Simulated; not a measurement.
**N on the 1x1 (110) surface of rutile TiO2 (cut with top plane O), one in a 1x1 cell, started at the site 'over O at depth 1.2 Å'**

Host crystal: rutile TiO2, with a band gap (PBE, scalar-relativistic without spin-orbit coupling).

All values below come from PBE (plane waves to 420 eV, PAW).

Model: 25-atom slab, 12.7 Å thick at the start under the adsorbate, 8x3x1 mesh, Fermi-Dirac 0.01 eV, dipole correction, 12 atoms held, the rest relaxed; held to the start's symmetry, so lower structures may exist; spin-polarised, ending with about 0.25 μB a cell, not the moment it was started with (this fraction comes from band fillings that differ between k-points, so it hangs on the mesh, and a state with another moment may lie lower); orders that need a larger cell were not tried, no spin-orbit, no U, no dispersion correction. At the end it is bonded to O + 3 Ti. In PBE it is, or lies within 0.03 eV of, the lowest of the starts that converged.

The energy of the end state, in which the adsorbate paired with a surface O atom, against ½ N2(g) is 4.37 eV, the change of the step from the bottom to the top vacuum level, against the clean slab is 0.028 eV and the energy released by relaxation comes out as 0.98 eV. The height of the binding atom over the mean of the host atoms within 0.3 Å of the top one is -0.399 Å and the magnetic moment of the cell is 0.25 μB. The largest move of a host atom is 0.61 Å, and the caution is the clean host was not checked against rearrangement in a larger or rattled cell.

A negative adsorption energy means that the adsorbate is more stable on the surface than in its reference.
